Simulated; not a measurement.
How far PBE and r2SCAN part for KNbO3, electrons 3.0×10^21 cm⁻³

The reference is KNbO$_{3}$ (space group P4mm, No. 99; a = 3.9927 Å, c = 4.2227 Å).

(Cell as relaxed with PBE.)

Levels (PAW): PBE (420 eV, scalar-relativistic without spin-orbit coupling); r2SCAN (500 eV, no spin-orbit coupling).

Each level relaxes its own structure.

```tsv
base	PBE	r2SCAN
volume per atom	13.46 Å³	12.98 Å³
lattice parameter a	3.993 Å	3.975 Å
band gap	1.60 eV	2.00 eV
```

Now apply this change: electrons 3.0×10^21 cm⁻³, on a uniform background at fixed cell.

```json
[
 {"quantity": "gap between the host's bands", "PBE": "1.76 eV", "r2SCAN": "2.15 eV"},
 {"quantity": "largest internal atomic displacement", "PBE": "0.010 Å", "r2SCAN": "0.033 Å"},
 {"quantity": "Fermi level relative to the doped band's edge (positive inside the band; to 0.05 eV)", "PBE": "+0.80 eV", "r2SCAN": "+0.60 eV"},
 {"quantity": "shift of the gap caused by the change", "PBE": "+0.16 eV", "r2SCAN": "+0.15 eV"}
]
```

PBE's gap between the host's bands lies 0.39 eV below r2SCAN's; PBE's largest internal atomic displacement lies 0.0223 Å below r2SCAN's; PBE's Fermi level from band edge lies 0.20 eV above r2SCAN's. Neither level is exact; r2SCAN is the comparison here, not a measurement.

Carriers are added with a uniform compensating background; total energy and stress of such cells depend on the potential's zero and are not compared; many-body gap narrowing is missing at this level. Stability against distortions was not tested. This is not the structure that KNbO3 has at room temperature and ambient pressure.
